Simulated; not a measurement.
Take Ga2O3 (space group C2/m, No. 12) as the base.

```
CELL_PARAMETERS angstrom
      6.13912    -1.52368     0.00000
      6.13912     1.52368     0.00000
     -1.37772     0.00000     5.64451
ATOMIC_POSITIONS crystal
  Ga 0.09046 0.09046 0.79527
  Ga 0.90954 0.90954 0.20473
  Ga 0.65876 0.65876 0.31444
  Ga 0.34124 0.34124 0.68556
  O  0.16524 0.16524 0.10946
  O  0.83476 0.83476 0.89054
  O  0.17323 0.17323 0.56278
  O  0.82677 0.82677 0.43722
  O  0.49625 0.49625 0.25596
  O  0.50375 0.50375 0.74404
```

Cartesian axes are those of the cell as printed.

All numbers come from PBEsol (plane waves to 420 eV, PAW, scalar-relativistic without spin-orbit coupling), earlier PAW set.

Before the change:

The band gap is 2.22 eV. The shortest interatomic distance comes out as 1.839 Å.

It is then changed as follows: a pure shear with ε_xy = ε_yx = -0.0099, atoms relaxed at fixed cell.

Task: What happens to the electron mass, stress, band gap and shortest interatomic distance?

Result: The electron mass amounts to 0.24 mₑ along y, 0.22 mₑ across (at Γ); the stress (xx, yy, zz, yz, xz, xy; compression positive) amounts to (0.01, -0.02, 0.04, 0.36, -0.01, 1.81) GPa; the band gap stays 2.22 eV; the shortest interatomic distance remains 1.839 Å.

The cells carry an imposed strain or load. Masses are band curvatures over ±0.01 Å⁻¹ around the edge. No phonon test of stability was made.

The program is a first-principles code.
